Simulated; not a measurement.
Checking a run of the unnamed code on a (001) slab of YN (cut from a parent of space group no. 225; 8 atoms in the cell). The aim is a self-consistent single point with DFT, PBE, plane waves, default PAW files.

Cell that was meant: a = 3.4843 Å, b = 4.9276 Å, c = 23.3451 Å, α = 90.00°, β = 90.00°, γ = 135.00°.

Part of the input:

Unnamed-code input:
```yaml
    - { symbol: Y, position: [1.000000, 0.500000, 0.342684] }
    - { symbol: Y, position: [0.000000, 0.000000, 0.657316] }
    - { symbol: Y, position: [1.000000, 0.500000, 0.552437] }
basis:
  ecutrho_ratio: 2
kpoints:
  mp_grid:
    grid: [7, 7, 1]
```

Log, with long lists cut:

```
WARN basis.ecutwfc = 420 eV, the default
WARN basis.ecutrho_ratio = 2 (ecutrho = 840 eV) is below the records' recommended cutoff
   [... lines left out ...]
Symmetry: 16 space group operations
Space group: P4/nmm (ITA 129), of the structure as read, at distance tolerance 6.6e-5 Å
k-points: 10 of 49
Initial density: superposition of atomic densities (neutral atoms: chi_scale 0, normalization atom), corrected by the library's trained network
Initial wavefunctions: pseudopotential atomic-orbital guess
Eigensolver: davidson
Functional: x = pbe(κ = 0.804, μ = 0.2195149727645171), c = pbe(β = 0.06672455060314922)
SCF iter   1: F=—  HF=-16942.747537 eV  |F-HF|=—  |Δ(HF+E_count)|=         —  Δρ=1.58e-3  dr2=1.04e-1  ethr=1.77e-3  ⟨swp⟩=13.5  Hψ=2234  notcnv=0  defer=1
all-band conjugate gradients solve this SCF's bands
preconditioner: auto → LDOS
SCF iter   2: F=—  HF=-16942.873666 eV  |F-HF|=—  |Δ(HF+E_count)|=   1.26e-1  S|Δr|=    0.00e0  Δρ=4.80e-3  dr2=9.74e-1  ethr=1.63e-4  ⟨swp⟩=4.0  Hψ=912  notcnv=0  defer=27
   [... lines left out ...]
SCF iter   7: F=—  HF=-16942.734740 eV  |F-HF|=—  |Δ(HF+E_count)|=   3.38e-4  S|Δr|=    0.00e0  Δρ=1.68e-5  dr2=6.29e-7  ethr=3.98e-8  ⟨swp⟩=2.0  Hψ=600  notcnv=0  defer=16
SCF iter   8: F=—  HF=-16942.734740 eV  |F-HF|=—  |Δ(HF+E_count)|=   1.96e-7  S|Δr|=    0.00e0  Δρ=8.59e-6  dr2=2.88e-7  ethr=1.56e-10  ⟨swp⟩=19.2  Hψ=2242  notcnv=0
SCF iter   9: F=-16942.734740 eV  HF=-16942.734740 eV  |F-HF|=3.21e-9  |Δ(HF+E_count)|=   2.96e-8  S|Δr|=    0.00e0  Δρ=2.09e-6  dr2=6.84e-9  ethr=1.56e-10  ⟨swp⟩=3.1  Hψ=1530  notcnv=0
SCF 1 converged in 9 iterations: F = -16942.734740 eV  dr2 = 6.84e-9
Stability not checked (fill_not_monotonic)
Free energy (F): -16942.734740 eV
Internal energy: -16942.735779 eV  (E = F + TS)
E sigma→0 (E₀):  -16942.735000 eV
Entropy (-TS):   0.001038 eV (0.130 meV/atom)
Fermi energy:    3.236843 eV
--- Forces (eV/Å), atoms counted from 1 ---
  atom   1  N     -0.00000000     0.00000000    -0.33500608
  atom   2  N      0.00000000    -0.00000000     0.51823930
  atom   3  N      0.00000000     0.00000000    -0.51823930
   [... lines left out ...]
  P = ⅓ Tr σ = -2.8002 GPa (-28.002 kbar)
  The stress holds the Pulay correction, which leaves out the density cutoff's part. Without it, at fixed plane waves, as pw.x and ABINIT print it …
settings of this run that can trade accuracy for cost: basis.ecutrho_ratio < 4. Do not mix this run's numbers with those of runs without the same settings …
```

### Question
Is this run sound? If not, what is wrong?

### Answer
The run is not sound. The fault is a density cutoff or grid that is too coarse. The charge density holds wave vectors up to twice those of the orbitals (four times the energy cutoff), and augmentation charges need more still. To fix it, restore the density cutoff. The run converged in 9 iterations without an error; against the sound input the free energy falls by 1.9 meV/atom and the largest force hardly changes (0.510 to 0.518 eV/Å). The full log also holds (shortened here): “WARN basis.ecutrho_ratio = 2 (ecutrho = 840 eV) is below the records' recommended cutoff”.

An input that runs soundly differs in these lines (not the only fix; some lines may just follow from the change or write a value another way):
```diff
-basis:
-  ecutrho_ratio: 2
```

With that input, the run converged in 9 iterations: free energy E − TS (on the zero of these files) -16942.7196 eV; pressure averaged over the cell with its vacuum -2.88 GPa; largest force (vector length) 0.510 eV/Å (DFT, PBE, plane waves, default PAW files).

On the sound input: the starting cell comes from a database of computed structures (which also holds hypothetical and non-ambient phases and stackings), without a prior relaxation at this level. The slab is cut from that crystal, and its faces are unrelaxed. Its lattice was rescaled in the plane by a random factor within 2.5 % of one. Spin polarisation is off, though cut faces can carry moments.
